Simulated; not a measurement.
**Response to strain in MoSi2**

The reference is MoSi2 (space group I4/mmm, No. 139; relaxed with 0.1 eV smearing).

```
CELL_PARAMETERS angstrom
     -1.58700     1.58700     3.88936
      1.58700    -1.58700     3.88936
      1.58700     1.58700    -3.88936
ATOMIC_POSITIONS crystal
  Si 0.66479 0.66479 0.00000
  Si 0.33521 0.33521 0.00000
  Mo 0.00000 0.00000 0.00000
```

Strains are applied to the cell and any free atomic positions relax.

Calculations: LDA, no SOC.

Candidates:
(a) isotropic strain −1.00 %
(b) isotropic strain +0.50 %
(c) isotropic strain −3.00 %
(d) isotropic strain +2.00 %

Notes on the quantities. energy relative to the base: free energy F.

Order them by energy relative to the base, highest first.

(c) isotropic strain −3.00 % (+83 meV/atom), (d) isotropic strain +2.00 % (+31 meV/atom), (a) isotropic strain −1.00 % (+8.6 meV/atom), (b) isotropic strain +0.50 % (+2.0 meV/atom)

Whether these cells are dynamically stable was not tested. The final runs are not spin-polarised.
